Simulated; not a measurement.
Strongest site found for several adsorbates on fcc Ag (111).

Computed with PBE (plane waves to 420 eV, PAW).

Counted are starts at which the adsorbate stayed whole and on top. Thin slabs; no dispersion, zero-point or thermal terms; negative values mean binding.

```
adsorbate, area an adsorbate          reference  bonded to  E_ads (eV)  shortest bond to the host (Å)
----------------------------  -----------------  ---------  ----------  -----------------------------
F, 7 Å²                                 ½ F2(g)       3 Ag       -1.66                           2.23
O, 15 Å²                                ½ O2(g)       3 Ag        0.16                            [?]
OH, 30 Å²                      H2O(g) − ½ H2(g)       3 Ag        0.70                           2.30
OH, 7 Å²                       H2O(g) − ½ H2(g)       2 Ag         [?]                           2.23
CH3, 30 Å²                     CH4(g) − ½ H2(g)         Ag        1.52                            [?]
Au, 30 Å²                     an atom of fcc Au       3 Ag        0.57                           2.74
Ru, 30 Å²                     an atom of hcp Ru       3 Ag         [?]                           2.67
F, 15 Å²                                ½ F2(g)       3 Ag       -2.24                           2.20
NH3, 30 Å²                               NH3(g)         Ag         [?]                           2.48
```

Problem. Fill in the missing entries.

Solution. 
- O, 15 Å², shortest bond to the host (Å): 2.10
- OH, 7 Å², E_ads (eV): 1.17
- CH3, 30 Å², shortest bond to the host (Å): 2.18
- Ru, 30 Å², E_ads (eV): 4.35
- NH3, 30 Å², E_ads (eV): -0.19
